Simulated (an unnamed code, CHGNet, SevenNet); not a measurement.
## PbI₂ (P6₃mc, No. 186): lattice constant a by level of theory

No measured value is used here.

| level (code) | value (Å) |
|---|---|
| CHGNet 0.3.0 | 4.647 |
| SevenNet-0 | 4.677 |
| SevenNet-l3i5 | 4.679 |
| LDA (unnamed code) | 4.465 |
| PBE (unnamed code) | 4.674 |
| PBE-D3(BJ) (unnamed code) | 4.556 |

Density-functional levels without +SOC have no spin–orbit coupling. CHGNet 0.3.0, SevenNet-0, SevenNet-l3i5: trained on PBE data without a dispersion term, they keep the same layered structure with widely spaced layers (c of 15.8 to 16.1 Å), much as PBE does (15.6 Å). LDA: LDA has no dispersion term either, though it tends to give short spacings of layers, chains or molecules. PBE: for a layered or molecular solid the relaxed cell lies over 5 % above the published volume, where the minimum can be shallow. PBE: the cell comes from a level without a dispersion term, which matters for the spacing of layers, chains or molecules. The unnamed code's density-functional and Hartree–Fock values are scalar-relativistic unless marked +SOC, with PAW data made under PBE.

Machine-learned potentials (CHGNet 0.3.0, SevenNet-0, SevenNet-l3i5) are trained on DFT data: a solid inside that data is no test of them.

The unnamed code is a first-principles code.
